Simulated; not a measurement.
```xyz
45
Lattice="5.7700 0.0000 0.0000 0.0000 5.7700 0.0000 0.0000 0.0000 54.0058" Properties=species:S:1:pos:R:3 pbc="T T T"
Cs     0.0000     0.0000    -0.1275
I      2.8850     2.8850    -0.0414
Ge     2.8850     2.8850     3.4172
I      2.8850     0.0000     3.0351
I      0.0000     2.8850     3.0351
Cs     0.0000     0.0000     6.0152
I      2.8850     2.8850     6.2505
Ge     2.8850     2.8850     9.7026
I      2.8850     0.0000     9.2995
I      0.0000     2.8850     9.2995
Cs     0.0000     0.0000    12.2824
I      2.8850     2.8850    12.5297
Ge     2.8850     2.8850    15.9389
I      2.8850     0.0000    15.5601
I      0.0000     2.8850    15.5601
Cs     0.0000     0.0000    18.5833
I      2.8850     2.8850    18.7822
Ge     2.8850     2.8850    22.0736
I      2.8850     0.0000    21.8132
I      0.0000     2.8850    21.8132
Cs     0.0000     0.0000    24.8819
Br     2.8850     2.8850    24.7601
Ca     2.8850     2.8850    27.7356
Br     2.8850     0.0000    27.6150
Br     0.0000     2.8850    27.6150
Cs     0.0000     0.0000    30.7415
Br     2.8850     2.8850    30.5728
Ca     2.8850     2.8850    33.5110
Br     2.8850     0.0000    33.4127
Br     0.0000     2.8850    33.4127
Cs     0.0000     0.0000    36.5459
Br     2.8850     2.8850    36.3587
Ca     2.8850     2.8850    39.2958
Br     2.8850     0.0000    39.2032
Br     0.0000     2.8850    39.2032
Cs     0.0000     0.0000    42.3361
Br     2.8850     2.8850    42.1446
Ca     2.8850     2.8850    45.0819
Br     2.8850     0.0000    44.9883
Br     0.0000     2.8850    44.9883
Cs     0.0000     0.0000    48.1176
Br     2.8850     2.8850    47.9289
Ca     2.8850     2.8850    50.8651
Br     2.8850     0.0000    50.7637
Br     0.0000     2.8850    50.7637
```

The numbers are results of PBE (plane waves to 420 eV, PAW), not measurements. Spin–orbit coupling is left out; PBE gaps are too small against experiment; with elements this heavy it can move edges by tenths of an eV. Its k-point mesh 4×4×1, Fermi–Dirac width 0.01 eV.

Problem. This cell holds two materials in layers. Name them, and give its gap.

Solution. A (001) superlattice of 4 unit cells of CsGeI3 and 5 of CsCaBr3 (both in the cubic perovskite type), in-plane lattice that of CsCaBr3; the cell holds Cs9I12Ge4Br15Ca5 (CsGeI3 and CsCaBr3 held in this type, which need not be the stable form; untilted, as the cell's symmetry holds it, where a distortion can lie lower; ending in P4mm with a mean c/a of 1.04, so no longer cubic; the Ge atoms have all moved off centre the same way along the normal, so the CsGeI3 layers are polar, and the gap is that of this polar state).
- strain of bulk CsGeI3 held on this lattice, in plane and along the normal: -3.64 %, then +1.38 %
- PBE gap of the superlattice over the mesh and listed points off it: 0.18 eV
- band offsets: not given, since the middle of a layer isn't like its bulk (the averaged potential bends, or planes rumple or pair)
